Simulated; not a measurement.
Functionals compared on a slab of composition MgB2 (18 atoms a cell), built from the crystal MgB2 of space group 191, at the in-plane lattice given, in the program (plane waves, PAW). The structure was relaxed with PBE; the other rows are single points on it. Cutoff 420 eV (500 eV for r2SCAN).

End structure:

```xyz
18
Lattice="3.0628 0.0000 0.0000 -1.5314 2.6524 0.0000 0.0000 0.0000 36.5000" Properties=species:S:1:pos:R:3 pbc="T T T"
Mg     0.0000     0.0000     9.7604
B      1.5314     0.8841     8.0000
B      0.0000     1.7683     8.0000
Mg     0.0000     0.0000    13.2813
B      1.5314     0.8841    11.5209
B      0.0000     1.7683    11.5209
Mg     0.0000     0.0000    16.7970
B      1.5314     0.8841    15.0343
B      0.0000     1.7683    15.0343
Mg     0.0000     0.0000    20.3298
B      1.5314     0.8841    18.5620
B      0.0000     1.7683    18.5620
Mg     0.0000     0.0000    23.8424
B      1.5314     0.8841    22.0929
B      0.0000     1.7683    22.0929
Mg     0.0000     0.0000    27.3393
B      1.5314     0.8841    25.6197
B      0.0000     1.7683    25.6197
```

Model: 18-atom slab, 12x12x1 mesh, Fermi-Dirac 0.1 eV, dipole correction, 6 atoms held, the rest relaxed; start symmetry kept, larger cells not searched; no spin, no spin-orbit, no U. These notes are the PBE run's.

```csv
functional,work function of the top face (eV),rough cost of the single point
PBE,4.26,–
r2SCAN,?,about 40 core-seconds (a rough figure)
```

Q: Fill in the missing entries.

A: 
- r2SCAN, work function of the top face (eV): 4.37

The program is a first-principles code.
